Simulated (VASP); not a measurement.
## TlCl: transverse stress against strain

TlCl (CsCl type, Pm-3m, 26.742 Å³/atom and stress up to 0.03 GPa in the relaxed cell, cube axes along x, y and z) under an equal strain ε along x and y, with z held. PBEsol in VASP (plane waves, PAW), 480 eV, 8×8×8 Γ-centred mesh, Gaussian smearing 0.05 eV; ions are relaxed, or left where forces stay under 0.02 eV/Å, within the symmetry of each cell. Against the start cell, which lies near the measured one, the relaxed cell differs by -5.5 % in volume; the values below rest on it. Stress is positive for a compressed cell.

Here s stands for strain and y for stress zz.

```
strain (%)  stress zz (GPa)
----------  ---------------
-3.00                     ?
-1.50                  0.69
-1.00                  0.44
-0.50                  0.19
0.00                  -0.03
0.50                  -0.23
1.00                  -0.42
1.50                  -0.60
```

Taking a straight line for y over the 7 complete rows: Means: s 0, y 0.006. About the means, the sum of products is -3.0050 and the sum of squares of s is 7.0000; the slope is their ratio. Least squares gives y = 0.006 - 0.4293·s. Residuals (row less fit): 0.040, 0.005, -0.031, -0.036, -0.021, 0.003, 0.038; standard error 0.034 (degrees of freedom: 5). The slope gives the elastic constant 2C12 = 43 ± 1 GPa (± standard error of the fit, which holds the terms cut off).

Question: Estimate the missing y (s = -3.00); what did the run itself give?

Answer: y = 0.006 - 0.4293 × (-3.0) = 1.294 GPa. The calculation gives 1.59 GPa, 0.296 GPa above the prediction (13.5 % of the range of y in the table). The row lies outside the fitted rows, so this is an extrapolation. From the scatter of the fitted rows alone, a prediction at this place has a standard error of 0.053 GPa, so the miss is 5.6 times that.

A polynomial of degree 2 through the 12 other runs of the series gives 1.57 there, so most of the miss is curvature that the fit leaves out. The primitive cell can neither tilt nor turn polar against its symmetry, as such crystals can under strain. Spin-orbit coupling is left out, which can shift these values for the heavy elements here. Rows are the converged runs of the series near zero and its far end, less any whose ions stayed unrelaxed beside relaxed ones; series whose fitted rows scatter by over a few per cent of the range, as at a crossing or softening among them, aren't shown in this form. Most that stay on the fit to the last digits aren't either.
